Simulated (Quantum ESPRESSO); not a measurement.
Output of a Quantum ESPRESSO run (abridged):

```
     G-vector sticks info
     --------------------
     sticks:   dense  smooth     PW     G-vecs:    dense   smooth      PW
     Sum        2981    2385    665               119867    85843   12661

     bravais-lattice index     =            5
     lattice parameter (alat)  =      13.7953  a.u.
     unit-cell volume          =    2509.4068 (a.u.)^3
     number of atoms/cell      =           26
     number of atomic types    =            2
     number of electrons       =       156.00
     number of Kohn-Sham states=           94
     kinetic-energy cutoff     =      40.0000  Ry
     charge density cutoff     =     200.0000  Ry
     scf convergence threshold =      1.0E-08
     mixing beta               =       0.7000
     number of iterations used =            8  plain     mixing
     Exchange-correlation= SLA  PW   PSX  PSC
                           (   1   4  10   8   0   0   0)

     crystal axes: (cart. coord. in units of alat)
               a(1) = (   0.639935  -0.369467   0.673779 )
               a(2) = (   0.000000   0.738933   0.673779 )
               a(3) = (  -0.639935  -0.369467   0.673779 )

     reciprocal axes: (cart. coord. in units 2 pi/alat)
               b(1) = (  0.781329 -0.451101  0.494722 )
               b(2) = (  0.000000  0.902201  0.494722 )
               b(3) = ( -0.781329 -0.451101  0.494722 )

     ./te_pbesol_v1.uspp.F.UPF
     Pseudo is Ultrasoft + core correction, Zval =  6.0
     Using radial grid of  891 points,  5 beta functions with:
     Q(r) pseudized with  6 coefficients,  rinner =    1.800   1.800   1.800
                                                       1.800   1.800

     ./o_pbesol_v1.2.uspp.F.UPF
     Pseudo is Ultrasoft + core correction, Zval =  6.0
     Using radial grid of  737 points,  5 beta functions with:
     Q(r) pseudized with  8 coefficients,  rinner =    0.900   0.900   0.900
   [... lines left out ...]
        k(    2) = (  -0.1953323  -0.1127752   0.1236806), wk =   0.1875000
        k(    3) = (   0.3906647   0.2255504  -0.2473612), wk =   0.0937500
        k(    4) = (  -0.1953323   0.1127752   0.2473612), wk =   0.1875000
        k(    5) = (   0.3906647   0.4511007  -0.1236806), wk =   0.1875000
        k(    6) = (   0.1953323   0.3383255   0.0000000), wk =   0.1875000
        k(    7) = (   0.3906647  -0.2255504  -0.4947224), wk =   0.0937500
        k(    8) = (   0.0000000   0.0000000   0.3710418), wk =   0.0625000
        k(    9) = (   0.5859970   0.3383255   0.0000000), wk =   0.1875000
        k(   10) = (   0.3906647   0.2255504   0.1236806), wk =   0.1875000
        k(   11) = (   0.5859970  -0.3383255  -0.3710418), wk =   0.1875000
        k(   12) = (   0.3906647  -0.4511007  -0.2473612), wk =   0.1875000
        k(   13) = (   0.0000000   0.0000000  -0.7420835), wk =   0.0312500
        k(   14) = (   0.3906647  -0.4511007   0.1236806), wk =   0.1875000

     Dense  grid:   119867 G-vectors     FFT dimensions: (  64,  64,  64)

     Smooth grid:    85843 G-vectors     FFT dimensions: (  60,  60,  60)

     Initial potential from superposition of free atoms

     starting charge     155.9984, renormalised to     156.0000
     Self-consistent Calculation

     iteration #  1     ecut=    40.00 Ry     beta= 0.70
     Davidson diagonalization with overlap
     ethr =  1.00E-02,  avg # of iterations =  2.0

     total energy              =    -786.33513678 Ry
     estimated scf accuracy    <       8.32724015 Ry

     iteration #  2     ecut=    40.00 Ry     beta= 0.70
     Davidson diagonalization with overlap
     ethr =  5.34E-03,  avg # of iterations =  3.0

     total energy              =    -788.44449160 Ry
     estimated scf accuracy    <      10.41324528 Ry

     iteration #  3     ecut=    40.00 Ry     beta= 0.70
     Davidson diagonalization with overlap
     ethr =  5.34E-03,  avg # of iterations =  2.0

     total energy              =    -790.28396103 Ry
     estimated scf accuracy    <       0.12948903 Ry

   [... 6 blocks of this kind left out ...]

     iteration # 10     ecut=    40.00 Ry     beta= 0.70
     Davidson diagonalization with overlap
     ethr =  2.22E-09,  avg # of iterations =  2.0

     total energy              =    -790.34238217 Ry
     estimated scf accuracy    <       0.00000065 Ry

     iteration # 11     ecut=    40.00 Ry     beta= 0.70
     Davidson diagonalization with overlap
     ethr =  4.18E-10,  avg # of iterations =  2.0
     End of self-consistent calculation

          k = 0.0000 0.0000 0.0000 ( 10717 PWs)   bands (ev):

   -14.9655 -14.2554 -13.5840 -13.5840 -13.2127 -13.2127 -13.1236 -12.9395
   -12.2693 -12.1108 -12.1108 -11.7996 -11.7996 -11.6951 -11.6951 -11.4829
   -11.4829 -11.4335  -6.6163  -6.0097  -5.2450  -5.2450  -4.6010  -3.8966
    -3.8966  -1.4800  -1.3244  -0.9324  -0.9324  -0.8765  -0.8765  -0.6235
    -0.3251   0.1812   0.1812   0.3744   0.4331   0.4331   1.5085   1.5085
     1.6086   1.8302   1.8302   2.2029   2.2029   2.5233   2.5233   2.9451
     2.9459   3.2592   3.2694   3.2694   3.4661   3.5328   3.5328   3.5712
     3.6794   3.6794   3.8027   3.8027   3.8511   4.2181   4.2181   4.2710
     4.3498   4.3582   4.3582   4.5753   4.5753   4.6323   4.6323   4.6638
     4.8028   4.9013   4.9013   4.9885   5.0723   5.0723   8.2162   8.8215
     9.0160   9.7841   9.7841   9.8767   9.8767  10.1850  10.7136  10.7136
    10.8076  11.0921  11.0921  11.2132  12.4030  12.4031

          k =-0.1953-0.1128 0.1237 ( 10715 PWs)   bands (ev):

   -14.8900 -14.3719 -13.7617 -13.6343 -13.1382 -13.0900 -12.9087 -12.8413
   -12.3129 -12.2063 -12.1652 -11.9128 -11.8355 -11.7390 -11.6815 -11.5237
   -11.4299 -11.3358  -6.4950  -5.9196  -5.5070  -5.2680  -4.2900  -4.1774
    -3.7411  -1.7737  -1.4632  -1.1795  -0.9098  -0.8608  -0.7277  -0.3100
    -0.1547  -0.0301   0.2528   0.3788   0.6493   0.8375   1.1983   1.4221
     1.6040   1.7692   1.7941   2.0083   2.1982   2.4232   2.5213   2.8713
     2.9592   3.0758   3.1950   3.2356   3.3787   3.4122   3.5269   3.6046
     3.7199   3.8027   3.9123   3.9541   4.0385   4.1687   4.2430   4.2871
     4.3205   4.4100   4.4457   4.4863   4.5385   4.6514   4.7083   4.7112
     4.7628   4.8776   4.9873   5.0338   5.0922   5.1392   8.1765   8.6370
     9.3767   9.5064   9.7044   9.9076  10.0010  10.1397  10.6275  10.7930
    10.8156  11.0420  11.3435  11.4625  12.1881  12.3881

   [... 12 blocks of this kind left out ...]

     the Fermi energy is     5.8911 ev

!    total energy              =    -790.34238233 Ry
     estimated scf accuracy    <          6.5E-09 Ry
   [... lines left out ...]

     convergence has been achieved in  11 iterations

     Forces acting on atoms (cartesian axes, Ry/au):

     atom    1 type  1   force =     0.00000000    0.00000000   -0.02564522
     atom    2 type  1   force =     0.00000000   -0.00000000    0.02564522
     atom    3 type  1   force =     0.03127330   -0.03750329    0.06435142
     atom    4 type  1   force =    -0.03127330    0.03750329   -0.06435142
     atom    5 type  1   force =     0.01684215    0.04583512    0.06435142
     atom    6 type  1   force =    -0.01684215   -0.04583512   -0.06435142
   [... 15 lines left out ...]
     atom   22 type  2   force =     0.00381494   -0.00854746   -0.07153600
     atom   23 type  2   force =    -0.00549484   -0.00757757    0.07153600
     atom   24 type  2   force =     0.00549484    0.00757757   -0.07153600
     atom   25 type  2   force =     0.00930979   -0.00096989    0.07153600
     atom   26 type  2   force =    -0.00930979    0.00096989   -0.07153600

     Total force =     0.329451     Total SCF correction =     0.000202

          total   stress  (Ry/bohr**3)                   (kbar)     P=      131.84
   0.00084897  -0.00000000  -0.00000000          124.89       -0.00       -0.00
   0.00000000   0.00084897   0.00000000            0.00      124.89        0.00
   0.00000000   0.00000000   0.00099072            0.00        0.00      145.74

   JOB DONE.
```

### Question
Write an input that gives this output.

### Answer
Other spellings and defaults could give the same log, and not every line can be read from it. The input that was run (DFT, PBEsol, plane waves, GBRV 1.5 ultrasoft (PBESOL) pseudopotentials):

```fortran
&control
 calculation = 'scf',
 prefix = 'te4o9',
 outdir = './out',
 pseudo_dir = './',
 tprnfor = .true.,
 tstress = .true.,
/
&system
 ibrav = 5,
 A = 7.3001474636,
 cosAB = 0.180966364563,
 nat = 26,
 ntyp = 2,
 ecutwfc = 40,
 ecutrho = 200,
 occupations = 'smearing',
 smearing = 'fermi-dirac',
 degauss = 0.00147,
/
&electrons
 conv_thr = 1.0d-8,
 mixing_beta = 0.7,
/
ATOMIC_SPECIES
Te   127.6000  te_pbesol_v1.uspp.F.UPF
O     15.9990  o_pbesol_v1.2.uspp.F.UPF
ATOMIC_POSITIONS crystal
Te    0.1829600000    0.1829600000    0.1829600000
Te    0.8170400000    0.8170400000    0.8170400000
Te    0.2934600000    0.8427300000    0.6003900000
Te    0.7065400000    0.1572700000    0.3996100000
Te    0.6003900000    0.2934600000    0.8427300000
Te    0.3996100000    0.7065400000    0.1572700000
Te    0.8427300000    0.6003900000    0.2934600000
Te    0.1572700000    0.3996100000    0.7065400000
O     0.9551300000    0.0707200000    0.2807700000
O     0.0448700000    0.9292800000    0.7192300000
O     0.2807700000    0.9551300000    0.0707200000
O     0.7192300000    0.0448700000    0.9292800000
O     0.0707200000    0.2807700000    0.9551300000
O     0.9292800000    0.7192300000    0.0448700000
O     0.9155600000    0.5862200000    0.7237100000
O     0.0844400000    0.4137800000    0.2762900000
O     0.7237100000    0.9155600000    0.5862200000
O     0.2762900000    0.0844400000    0.4137800000
O     0.5862200000    0.7237100000    0.9155600000
O     0.4137800000    0.2762900000    0.0844400000
O     0.7730000000    0.2858600000    0.5762300000
O     0.2270000000    0.7141400000    0.4237700000
O     0.5762300000    0.7730000000    0.2858600000
O     0.4237700000    0.2270000000    0.7141400000
O     0.2858600000    0.5762300000    0.7730000000
O     0.7141400000    0.4237700000    0.2270000000
K_POINTS automatic
4 4 4  0 0 0
```

The starting cell comes from a database of computed structures (which also holds hypothetical and non-ambient phases and stackings), without a prior relaxation at this level. With a pressure of about 13 GPa the cell is away from its equilibrium volume at this level. Forces in this geometry exceed 1 eV/Å.
